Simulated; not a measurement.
## TlBr: point defects

Base system: an 8-atom supercell of TlBr in the CsCl type structure (space group Pm-3m, No. 221) at its relaxed geometry.

```
TlBr
1.0
    3.91453    -3.91453    -3.91453
   -3.91453     3.91453    -3.91453
    3.91453     3.91453     3.91453
Tl Br
4 4
Direct
  0.50000   0.50000   0.00000
  0.00000   0.00000   0.00000
  0.00000   0.50000   0.50000
  0.50000   0.00000   0.50000
  0.50000   0.50000   0.50000
  0.00000   0.00000   0.50000
  0.00000   0.50000   0.00000
  0.50000   0.00000   0.00000
```

One neutral defect a cell, atoms relaxed at fixed cell.

The values are results of PBEsol/PAW, without spin-orbit coupling, not measurements.

```json
[
 {"case": "perfect supercell", "pressure": "0.0 GPa", "largest displacement of a host atom from its site in the perfect cell": "–"},
 {"case": "H interstitial (started 1.96 Å from the nearest host atom)", "pressure": "0.4 GPa", "largest displacement of a host atom from its site in the perfect cell": "0.24 Å"},
 {"case": "Fe on a Tl site, symmetric start", "pressure": "-2.3 GPa", "largest displacement of a host atom from its site in the perfect cell": "0.00 Å"},
 {"case": "Tl on a Br site (antisite)", "pressure": "-0.5 GPa", "largest displacement of a host atom from its site in the perfect cell": "0.03 Å"},
 {"case": "Tl vacancy", "pressure": "-0.6 GPa", "largest displacement of a host atom from its site in the perfect cell": "1.19 Å"},
 {"case": "Br on a Tl site (antisite)", "pressure": "-1.2 GPa", "largest displacement of a host atom from its site in the perfect cell": "0.01 Å"}
]
```

In so small a cell the defect repeats every few ångströms: this is an ordered compound, not a dilute defect. A case with no gap was solved on a k-mesh chosen for an insulator, which is coarse for it. Defects with a symmetric start kept the site's symmetry and may sit on a saddle; the others started slightly shaken. Seeded moments were not kept for H interstitial (started 1.96 Å from the nearest host atom), Tl on a Br site (antisite), Tl vacancy and Br on a Tl site (antisite). No Hubbard U is applied and the magnetic state is the run's own (Tl3FeBr4 magnetic); small cells can't hold the antiferromagnetic order that many such compounds have, so gaps and moments can be off.
